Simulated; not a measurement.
The reference is CdSe in the zinc blende structure (space group F-43m, No. 216; a = 6.196 Å). Axes: x, y, z lie along the cube axes.

Method: PBE, PAW, cutoff 420 eV, without spin-orbit coupling.

One thing is altered: a pure shear with ε_xy = ε_yx = 0.0086, atoms relaxed at fixed cell.

### Question
Predict the stress tensor and what it implies for the stiffness.

### Answer
Stress of the strained cell less that of the base (GPa, compression positive):
```
   0.00   -0.36    0.00
  -0.36    0.00    0.00
   0.00    0.00    0.00
```

Then −Δσ/γ with γ = 2ε = 0.0172 gives relaxed-ion elastic constants: C66 ≈ 21 GPa.

No phonon test of stability was made.
